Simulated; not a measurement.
Start from BeSe in the zinc blende structure (space group F-43m, No. 216; a = 5.1778 Å).

Structures relaxed with PBE, PAW, 420 eV (no spin-orbit coupling).

Base:

Simulated powder pattern, Cu Kα1, λ = 1.54056 Å (kinematic, ideal powder, no thermal factors, no anomalous dispersion; the 8 strongest lines at most, above 2 %, up to 2θ = 90°):

```tsv
2θ (°)	I/Imax (%)	hkl
29.86	100	(111)
34.62	42	(200)
49.77	40	(220)
59.13	42	(311)
62.04	10	(222)
73.03	6.4	(400)
80.85	17	(331)
83.41	13	(420)
```

Now apply this change: every lattice vector is stretched by 4.52 %, atoms relaxed at fixed cell.

After the change:

Simulated powder pattern, Cu Kα1, λ = 1.54056 Å (kinematic, ideal powder, no thermal factors, no anomalous dispersion; the 8 strongest lines at most, above 2 %, up to 2θ = 90°):

| 2θ (°) | d (Å) | I/Imax (%) | hkl |
|---|---|---|---|
| 28.54 | 3.125 | 100 | (111) |
| 33.08 | 2.706 | 43 | (200) |
| 47.48 | 1.913 | 41 | (220) |
| 56.34 | 1.632 | 43 | (311) |
| 59.08 | 1.562 | 11 | (222) |
| 76.69 | 1.242 | 17 | (331) |
| 79.07 | 1.210 | 14 | (420) |
| 88.42 | 1.105 | 14 | (422) |

The indices refer to the base's conventional cell; one index is shown for lines that coincide.

The cells carry an imposed strain or load. Whether these cells are dynamically stable was not tested.
